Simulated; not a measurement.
Base system: AlN in the zinc blende structure (space group F-43m, No. 216; a = 4.342 Å).

The values are results of an electronic-structure code, LDA, PAW, cutoff 420 eV, scalar-relativistic without spin-orbit coupling, not measurements.

For the base:

| Quantity | Result |
|---|---|
| Lattice parameter a | 4.342 Å |
| Electron mass | 0.52 mₑ along k, 0.32 mₑ across (at X) |
| Smallest direct gap | 4.39 eV |

The change: a hydrostatic pressure of 22.5 GPa.

What is the mean gap deformation potential ΔEg/Δln V, with Eg the indirect fundamental gap (from the valence band edge near Γ to the conduction band edge at X)?

The mean gap deformation potential ΔEg/Δln V amounts to -0.4 eV.

What happens to the lattice parameter a?

The lattice parameter a falls by 0.128 Å to 4.214 Å.

Estimate the effect on the electron mass.

The electron mass changes from 0.52 mₑ along k, 0.32 mₑ across (at X) to 0.51 mₑ along k, 0.31 mₑ across (at X).

Estimate the effect on the smallest direct gap.

The smallest direct gap rises by 0.796 eV to 5.18 eV. It moves from Γ in the base to X under pressure, so this is not the shift of the gap at one k-point.

Load acts through the strain it causes; cell and atoms are relaxed under it. Masses are band curvatures over ±0.01 Å⁻¹ around the edge. Along k means along the line from Γ to the band edge. No phonon test of stability was made. Tetrahedral semiconductors of this kind turn to denser phases somewhere between about 1 and 50 GPa; those were not computed, so compressed cells here can lie past the real transition. This is not the structure that AlN has at room temperature and ambient pressure.
